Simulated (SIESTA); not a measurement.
SIESTA run on BeSe (F-43m, 2 atoms in the cell): self-consistent single point.

Method of the run: GGA PBEsol, numerical atomic orbitals DZP, PseudoDojo PBEsol standard norm-conserving potentials (rewritten from UPF to PSML) (SIESTA).

```xyz
2
Lattice="0.0000 2.5987 2.5987 2.5987 0.0000 2.5987 2.5987 2.5987 0.0000" Properties=species:S:1:pos:R:3 pbc="T T T"
Be     0.0000     0.0000     0.0000
Se     1.2993     1.2993     1.2993
```

Reference input (self-consistent single point, DFT, GGA PBE, numerical atomic orbitals DZP, PseudoDojo PBE standard norm-conserving potentials (rewritten from UPF to PSML)): XC.functional = GGA; XC.authors = PBE; potentials = PseudoDojo PBE standard; PAO.BasisSize = DZP; PAO.EnergyShift = 0.005 Ry; MeshCutoff = 350 Ry; kgrid.MonkhorstPack = 11 11 11; OccupationFunction = FD; ElectronicTemperature = 10 K; PAO.Polarization.NonPerturbative = true; MaxSCFIterations = 150; SCF.Mixer.Method = Broyden. This run's input differs from it in these lines:

```diff
@@ -1,2 +1,2 @@
-# files in the folder: Be.psml Se.psml (PseudoDojo PBE standard)
+# files in the folder: Be.psml Se.psml (PseudoDojo PBEsol standard)
 SystemName  BeSe
@@ -23,3 +23,3 @@
 XC.functional                GGA
-XC.authors                   PBE
+XC.authors                   PBEsol
 PAO.BasisSize                DZP
```

Output, abridged:

```
        iscf     Eharris(eV)        E_KS(eV)     FreeEng(eV)     dDmax    Ef(eV) dHmax(eV)
   scf:    1    -3665.960042    -3673.172187    -3673.172187  0.957075 -5.551870  6.138211
   scf:    2    -3673.782029    -3673.498429    -3673.498429  0.239127 -6.219121  4.005677
   scf:    3    -3673.773608    -3673.668167    -3673.668167  0.293017 -6.462431  1.044983
   scf:    4    -3673.678837    -3673.674256    -3673.674256  0.073023 -5.994983  0.168062
   scf:    5    -3673.675657    -3673.675054    -3673.675054  0.012356 -5.876930  0.025744
   [... 2 lines left out ...]
   scf:    8    -3673.675067    -3673.675066    -3673.675066  0.000287 -5.886418  0.001601
   scf:    9    -3673.675066    -3673.675066    -3673.675066  0.000081 -5.886289  0.000597
   scf:   10    -3673.675066    -3673.675066    -3673.675066  0.000046 -5.886574  0.000179
   scf:   11    -3673.675066    -3673.675066    -3673.675066  0.000006 -5.886542  0.000089
SCF Convergence by DM+H criterion
max |DM_out - DM_in|         :     0.0000057616
max |H_out - H_in|      (eV) :     0.0000893461
SCF cycle converged after 11 iterations

Using DM_out to compute the final energy and forces

siesta: E_KS(eV) =            -3673.6751

siesta: E_KS - E_eggbox =     -3673.6751

siesta: Atomic forces (eV/Ang):
     1    0.000462    0.000462    0.000462
     2   -0.000482   -0.000482   -0.000482
   Tot   -0.000020   -0.000020   -0.000020
   Max    0.000482
   Res    0.000472    sqrt( Sum f_i^2 / 3N )
   Max    0.000482    constrained

Stress tensor Voigt[x,y,z,yz,xz,xy] (kbar):       36.83       36.83       36.83       -1.20       -1.20       -1.20
(Free)E + p*V (eV/cell)    -3674.4818
Target enthalpy (eV/cell)    -3673.6751

siesta: Program's energy decomposition (eV):
siesta: FreeEng =     -3673.675066

   [... lines left out ...]
siesta:     0.022985   -0.000746   -0.000746
siesta:    -0.000746    0.022985   -0.000746
siesta:    -0.000746   -0.000746    0.022985

siesta: Cell volume =         35.099258 Ang**3

siesta: Pressure (static):
siesta:                Solid            Molecule  Units
siesta:          -0.00025033         -0.00025014  Ry/Bohr**3
siesta:          -0.02298465         -0.02296717  eV/Ang**3
siesta:         -36.82547414        -36.79746595  kBar
```

The run converged in 11 iterations. Against the reference run the pressure goes from -2.40 to -3.68 GPa and the gap on the mesh goes from 3.063 to 2.938 eV.

The starting cell comes from a database of computed structures (which also holds hypothetical and non-ambient phases and stackings), without a prior relaxation at this level. Its lattice was rescaled by a random factor within 2.5 % of one. Values carry the incompleteness of an atom-centred basis. With a pressure of about -4 GPa the cell is away from its equilibrium volume at this level.
